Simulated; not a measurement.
Take AlN in the wurtzite structure (space group P6_3mc, No. 186; a = 3.130 Å, c = 5.017 Å) as the base. Axes: x lies along a and z along c of the hexagonal cell.

All numbers come from PBE (PAW, scalar-relativistic without spin-orbit coupling), earlier PAW set.

Base values:

| Item | Result |
|---|---|
| Band gap | 4.04 eV |

Now apply this change: strain tensor (xx, yy, zz, yz, xz, xy) = (+1.19, +2.48, +0.63, −0.17, +1.28, −0.79) %, atoms relaxed at fixed cell.

Problem. Estimate the effect on the band gap and stress.

Solution. The band gap shrinks by 0.45 eV (4.04 eV → 3.59 eV); the stress (xx, yy, zz, yz, xz, xy; compression positive) comes out as (-7.50, -10.41, -5.17, 0.45, -2.77, 1.80) GPa.

Whether these cells are dynamically stable was not tested.
